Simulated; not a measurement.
By hand: formation energy of PbS (rock salt, Fm-3m) from the elements

This concerns the formation energy of PbS (rock salt, Fm-3m) from the elements. Reaction: S (Fddd) + Pb (fcc) → PbS (rock salt). A negative value means that the right-hand side lies lower. The value is per atom of the solid.

PbS (rock salt, Fm-3m), 2 atoms in the cell. Conventional cell: a = 5.936 Å, b = 5.936 Å, c = 5.936 Å, α = 90.00°, β = 90.00°, γ = 90.00°.

Setting: static, neutral cells (PAW) whose structures rest at the PBE+D3(BJ) level. The program runs with its default PAW set. Other levels take these structures. The lattices are those relaxed with PBE+D3(BJ), so at other levels the solids can be strained. Larger cells are relaxed from a start prepared with the learned potential CHGNet, on a coarser mesh till forces fall under 0.03 eV/Å, which some starts already meet. The runs are scalar-relativistic, without spin-orbit coupling.

Total energies of the cells in eV, at zero smearing width. They compare only within one column; the weights balance every element.

```
cell             atoms  weight     r2SCAN+D4
---------------  -----  ------  ------------
PbS (rock salt)      2     +32  -12828.26113
S (Fddd)            32      −1  -28989.14945
Pb (fcc)             1     −32  -11920.99146
```

r2SCAN+D4: 32 × (-12828.26113) − (-28989.14945) − 32 × (-11920.99146) = -43.480 eV; dividing by 64 atoms gives -0.68 eV/atom.

What follows from the r2SCAN+D4 value: A formula unit of PbS has 2 atoms, so it forms with -0.6794 × 2 = -1.359 eV, or -131.1 kJ/mol at 96.485 kJ/mol per eV.
